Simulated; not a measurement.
Start from PtS2 in the CdI2 type structure (space group P-3m1, No. 164; a = 3.584 Å, c = 4.657 Å; layered, stacked along the Cartesian z axis).

All numbers come from Kohn–Sham DFT with the PBE-D3(BJ) functional, run with PAW and 420 eV plane waves, no spin-orbit coupling.

For the base:

| Item | Result |
|---|---|
| Volume per atom | 17.26 Å³ |
| c/a ratio | 1.299 |

Perturbation: a hydrostatic pressure of 5 GPa.

Estimate the effect on the volume per atom and c/a ratio.

The volume per atom drops by 1.29 Å³, from 17.26 Å³ to 15.97 Å³; the c/a ratio falls by 0.0748 (1.299 → 1.225).

Load acts through the strain it causes; cell and atoms are relaxed under it. No phonon test of stability was made. Competing high-pressure phases were not computed. All final runs are without spin polarisation.
